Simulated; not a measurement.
## Hypothetical cubic perovskite MgSnO3: pressure series

The reference is MgSnO3 in the cubic perovskite structure (space group Pm-3m, No. 221; a = 3.987 Å; a hypothetical phase, not in the database extracts checked).

Cell and atoms are relaxed at each pressure.

Levels (PAW): PBEsol (420 eV, spin-orbit coupling left out); HSE06 (420 eV, spin-orbit coupling left out).

Band gaps by level, all at the geometries relaxed with PBEsol:

```json
[
 {"case": "base", "PBEsol": "0.97 eV", "HSE06": "2.42 eV"},
 {"case": "pressure −1 GPa", "PBEsol": "0.94 eV", "HSE06": "2.39 eV"},
 {"case": "pressure 0.3 GPa", "PBEsol": "0.98 eV", "HSE06": "___"},
 {"case": "pressure 0.7 GPa", "PBEsol": "0.99 eV", "HSE06": "2.44 eV"},
 {"case": "pressure 3 GPa", "PBEsol": "1.06 eV", "HSE06": "2.51 eV"},
 {"case": "pressure 5 GPa", "PBEsol": "1.11 eV", "HSE06": "2.57 eV"},
 {"case": "pressure 7.5 GPa", "PBEsol": "1.17 eV", "HSE06": "2.64 eV"},
 {"case": "pressure 10 GPa", "PBEsol": "1.22 eV", "HSE06": "___"}
]
```

Some entries are withheld; estimate them.


- pressure 0.3 GPa, HSE06: 2.43 eV
- pressure 10 GPa, HSE06: 2.70 eV

Single points use the geometry relaxed with PBEsol. HSE06 gaps are upper bounds (no full band path). Load acts through the strain it causes; cell and atoms are relaxed under it. No phonon test of stability was made. No other phases were tried under pressure. Many cubic perovskites are stable only at high temperature; tilts and polar distortions were not tested.
